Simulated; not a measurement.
Al0.125Ga0.875As (zinc blende type, (001) cell of 16 atoms) strained to GaAs (held in plane at the lattice of GaAs; the alloy is one fixed pattern in a 16-atom cell, repeated, and so ordered), space group P-4m2.

```xyz
16
Lattice="8.1283 0.0000 0.0000 0.0000 8.1283 0.0000 0.0000 0.0000 5.7374" Properties=species:S:1:pos:R:3 pbc="T T T"
Ga     0.0000     0.0000     0.0000
Ga     0.0000     4.0642     0.0024
Ga     4.0642     0.0000    -0.0024
Al     4.0642     4.0642     0.0000
As     2.0314     0.0000     1.4337
As     2.0383     4.0642     1.4301
As     6.0969     0.0000     1.4337
As     6.0900     4.0642     1.4301
Ga     2.0325     2.0325     2.8687
Ga     2.0325     6.0958     2.8687
Ga     6.0958     2.0325     2.8687
Ga     6.0958     6.0958     2.8687
As     0.0000     2.0314     4.3037
As     0.0000     6.0969     4.3037
As     4.0642     2.0383     4.3073
As     4.0642     6.0900     4.3073
```

These are PBE (plane waves to 420 eV, PAW) values and carry that method's errors. No spin–orbit coupling; PBE gaps are too small against experiment. Its k-point mesh 4×4×6, Fermi–Dirac width 0.01 eV.

Task: List the levels next to the gap at Γ of this cell's own (folded) zone, from the top of the valence band (the table ends after a fixed count of bands, which can cut a degenerate set).

Result: 
```json
[
 {"band": "v4", "E − E_v (eV)": "-1.075"},
 {"band": "v3", "E − E_v (eV)": "-0.006"},
 {"band": "v2", "E − E_v (eV)": "-0.006"},
 {"band": "v1", "E − E_v (eV)": "0.000"},
 {"band": "c1", "E − E_v (eV)": "0.349"},
 {"band": "c2", "E − E_v (eV)": "1.544"},
 {"band": "c3", "E − E_v (eV)": "1.559"},
 {"band": "c4", "E − E_v (eV)": "1.559"}
]
```
